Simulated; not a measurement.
## ZrB2, response to strain

The reference is ZrB₂ (space group P6/mmm, No. 191; a = 3.171 Å, c = 3.542 Å; relaxed with 0.1 eV smearing). Axes: x lies along a and z along c of the hexagonal cell.

Strains are applied to the cell and any free atomic positions relax.

Method: PBE (plane waves to 420 eV, PAW, no spin-orbit coupling).

Candidates:
(a) uniaxial strain ε_xx = −0.50 %
(b) uniaxial strain ε_xx = −1.50 %
(c) uniaxial strain ε_xx = −1.00 %

Notes on the quantities. energy relative to the base: free energy F.

Task: Order them by energy relative to the base, lowest first.

Result: (a) uniaxial strain ε_xx = −0.50 % (+0.5 meV/atom), (c) uniaxial strain ε_xx = −1.00 % (+1.8 meV/atom), (b) uniaxial strain ε_xx = −1.50 % (+4.2 meV/atom)

Stability against distortions was not tested. All final runs are without spin polarisation.

The program is a quantum-chemistry and plane-wave code.
